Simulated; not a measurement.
Substrate model: Si(111) 1x1 surface, 6 top atoms, 3 bilayers, bottom bilayer H-capped and fixed, every top atom capped by Br; cell 11.5 x 6.6 Å; about 7 Å thick over the host's atoms, 18 atoms held. Method: PBE-D3(BJ) (plane waves to 420 eV, PAW). k mesh 1 x 2 x 1. The slab states were run without spin polarisation. No spin-orbit coupling. Results hold for this slab, coverage and mesh. Energies are static: no zero-point or thermal part. Each state was relaxed from one prepared geometry.

One SiH2 a cell is brought to Si(111):Br. Relaxed result near the molecule:

| atom | x (Å) | y (Å) | z (Å) |
|---|---|---|---|
| Br(31) | 5.803 | 2.993 | 11.785 |
| Si(b0) | 5.686 | 4.605 | 13.815 |
| H(b1) | 5.045 | 3.316 | 14.350 |
| H(b2) | 7.123 | 4.124 | 14.051 |

What is the energy change on arrival against the free SiH2 and the slab before, and how much of it is dispersion?

-0.62 eV (negative: bound); the D3 term gives -0.29 eV of it. Bonds to the surface: Br(31)-Si(b0) 2.59 Å. The molecule stays intact: SiH2 sits with its Si atom on a Br that is still bound to the surface, and has not yet inserted into the Si-Br bond.

This adsorbed state lies 0.46 eV over another relaxed state of the same atoms, which is no longer intact adsorption: there two Br have already left their surface Si atoms.
